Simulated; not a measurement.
## Cubic perovskite CsSnI₃ (cubic high-temperature phase)

Calculation: r²SCAN-D4 (plane waves, PAW).

Run with plane-wave cutoff 560 eV, 6×6×6 k mesh, Fermi–Dirac smearing 0.01 eV, scalar-relativistic PAW data made under PBE.

Cell (relaxed at this level):

```cif
data_CsI3Sn
_chemical_formula_sum 'Cs1 Sn1 I3'
_space_group_name_H-M_alt 'Pm-3m'
_space_group_IT_number 221
_space_group_name_Hall '-P 4 2 3'
_cell_length_a 6.18646
_cell_length_b 6.18646
_cell_length_c 6.18646
_cell_angle_alpha 90.000
_cell_angle_beta 90.000
_cell_angle_gamma 90.000
loop_
_atom_site_label
_atom_site_type_symbol
_atom_site_symmetry_multiplicity
_atom_site_Wyckoff_symbol
_atom_site_fract_x
_atom_site_fract_y
_atom_site_fract_z
_atom_site_occupancy
Cs1 Cs 1 a 0.00000 0.00000 0.00000 1
Sn1 Sn 1 b 0.50000 0.50000 0.50000 1
I1 I 3 c 0.00000 0.50000 0.50000 1
```

| Quantity | Result |
|---|---|
| band gap (direct, at R) | 0.38 eV |
| direct gap at Γ | 5.01 eV |

Note: the relaxation could not lower the start's symmetry, so the cell can be a saddle point above a distorted one.

Spin–orbit coupling is not included; with these elements it can move the gap by several tenths of an eV or more.

Static lattice: no zero-point or thermal effects.

Computing time: roughly 6 core-minutes.
